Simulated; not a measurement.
Defect migration in bcc W: interstitial H, neutral cell. Method: PBE, PAW (plane waves to 420 eV).

Settings: 36 host sites, the relaxed PBE lattice, a 2×2×3 k-point mesh shifted by half a step, smearing 0.10 eV, spin-restricted, no image-charge correction. No zero-point or tunnelling terms. Spin-orbit coupling is left out. Sites that were not tried may lie lower.

Barriers: single points on a 3×3×5 k-point mesh shifted by half a step at the bands' geometries.

Relaxed starting cell (atoms counted from 1):

```
W36H
1.0
    9.55287     0.00000     0.00000
    0.00000     9.55287     0.00000
    0.00000     0.00000     6.36858
W H
36 1
Direct
  0.99956   0.00051   0.00047
  0.99925   0.00051   0.50047
  0.99834   0.33284   0.00047
  0.99771   0.33260   0.50047
  0.99833   0.66817   0.00047
  0.99771   0.66842   0.50047
  0.33295   0.00051   0.00047
  0.33271   0.00051   0.50047
  0.33575   0.32771   0.00047
  0.33326   0.33305   0.50047
  0.33574   0.67330   0.00047
  0.33327   0.66797   0.50047
  0.66654   0.00051   0.00047
  0.66672   0.00051   0.50046
  0.66628   0.33376   0.00047
  0.66618   0.33368   0.50047
  0.66628   0.66725   0.00047
  0.66618   0.66735   0.50047
  0.16588   0.16692   0.25073
  0.16588   0.16692   0.75021
  0.16271   0.50051   0.25890
  0.16271   0.50051   0.74206
  0.16587   0.83410   0.25073
  0.16588   0.83410   0.75020
  0.50040   0.16638   0.25123
  0.50040   0.16638   0.74973
  0.50006   0.50051   0.25142
  0.50006   0.50051   0.74951
  0.50039   0.83464   0.25122
  0.50040   0.83464   0.74973
  0.83261   0.16692   0.25043
  0.83261   0.16692   0.75051
  0.83204   0.50051   0.25000
  0.83204   0.50051   0.75093
  0.83260   0.83410   0.25044
  0.83261   0.83410   0.75052
  0.24943   0.50051   0.00047
```

End state 1 differs by these moves (Å; atoms that move under 0.08 Å are left out):

```
atom  element     Δx     Δy    Δz
----  -------  -----  -----  ----
37          H  -0.80  -0.80  0.00
```

Question: What forward and backward barriers to end state 1 does PBE, PAW give?

Answer: forward 0.22 eV, backward 0.22 eV; at the saddle point atom 37 has neighbours 2 W at 1.77, W at 1.80 Å. The saddle point's order was not checked, and it lies on a symmetry element of the cell, where a band can be held.
